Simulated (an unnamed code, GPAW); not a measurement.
# MgCo2O4 (P-3m1, 7 atoms in the cell) computed with different codes at matched settings

Self-consistent single point.

```yaml
crystal:
  lattice:
    - [3.01590, 0.00000, 0.00000]
    - [-1.50795, 2.61185, 0.00000]
    - [0.00000, 0.00000, 9.88090]
  atoms:
    - { symbol: Mg, position: [0.00000, 0.00000, 0.50000] }
    - { symbol: Co, position: [0.00000, 0.00000, 0.23237], spin: 3.0 }
    - { symbol: Co, position: [0.00000, 0.00000, 0.76763], spin: 3.0 }
    - { symbol: O, position: [0.33333, 0.66667, 0.62461] }
    - { symbol: O, position: [0.66667, 0.33333, 0.37539] }
    - { symbol: O, position: [0.33333, 0.66667, 0.15174] }
    - { symbol: O, position: [0.66667, 0.33333, 0.84826] }
```
(The spins are starting values, not results.)

Shared settings, as the unnamed code writes them: kpoints.mp_grid.grid = 3 3 1; scf.occupations.method = gaussian; scf.occupations.width = 0.136 eV. Potentials and cutoffs stand in the table.

| code | model | largest force (eV/Å) | cutoff |
|---|---|---|---|
| GPAW | PBEsol, GPAW PAW datasets PBEsol (made by gpaw-setup) | 1.096 | 900 eV |
| unnamed code | PBEsol, PAW files made with PBE | 1.019 | 420 eV |

Size of the force on each atom (eV/Å): Sizes of forces hide their directions.

```json
[
 {"code": "GPAW", "Mg1": "0.000", "Co2": "1.096", "Co3": "1.096", "O4": "0.884", "O5": "0.884", "O6": "0.192", "O7": "0.192"},
 {"code": "unnamed code", "Mg1": "0.000", "Co2": "1.019", "Co3": "1.019", "O4": "0.881", "O5": "0.881", "O6": "0.303", "O7": "0.303"}
]
```

In both runs the starting moments vanished: GPAW and the unnamed code ended non-magnetic, which need not be the lowest state. The unnamed code warned that a starting moment was not kept.

The spread over the programs that give each value: largest force within 0.077 eV/Å.

On the base mesh (8 8 2) the unnamed code gave a pressure of -21.96 GPa.

The starting cell comes from a database of computed structures (which also holds hypothetical and non-ambient phases and stackings), without a prior relaxation at this level.

Left out of this page: Elk (not drawn, or without a comparable value).

Keys are those of the unnamed code.
